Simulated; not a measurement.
A structure of (LaScO3)1/(NaNbO3)2 cubic perovskite (001) superlattice on SrTiO3 (LaScO3 and NaNbO3 held in this type, which need not be the stable form; untilted, as the cell's symmetry holds it, where a distortion can lie lower) off equilibrium:

```
CELL_PARAMETERS angstrom
      3.93647     0.00000     0.00000
      0.00000     3.93647     0.00000
      0.00000     0.00000    12.28500
ATOMIC_POSITIONS crystal
  La 0.00000 0.00000 0.00000
  O  0.50000 0.50000 0.00000
  Sc 0.50000 0.50000 0.16989
  O  0.50000 0.00000 0.16989
  O  0.00000 0.50000 0.16989
  Na 0.00000 0.00000 0.33737
  O  0.50000 0.50000 0.33737
  Nb 0.50000 0.50000 0.50242
  O  0.50000 0.00000 0.50242
  O  0.00000 0.50000 0.50242
  Na 0.00000 0.00000 0.66747
  O  0.50000 0.50000 0.66747
  Nb 0.50000 0.50000 0.83253
  O  0.50000 0.00000 0.83253
  O  0.00000 0.50000 0.83253
```

Method: PBE (plane waves to 420 eV, PAW). No spin–orbit coupling; the runs are not spin-polarised. Its k-point mesh 9×9×3, Fermi–Dirac width 0.05 eV.

Task: What forces act on the atoms (eV/Å, in the order given), and what is the pressure?

Result: 
```
atom     Fx     Fy      Fz
----  -----  -----  ------
La1   0.000  0.000   3.525
O2    0.000  0.000  -2.819
Sc3   0.000  0.000   3.194
O4    0.000  0.000  -2.493
O5    0.000  0.000  -2.493
Na6   0.000  0.000  -0.244
O7    0.000  0.000   2.859
Nb8   0.000  0.000  -4.480
O9    0.000  0.000   0.813
O10   0.000  0.000   0.813
Na11  0.000  0.000  -0.722
O12   0.000  0.000   3.118
Nb13  0.000  0.000  -3.218
O14   0.000  0.000   1.074
O15   0.000  0.000   1.074
```

Pressure: 4.61 GPa.
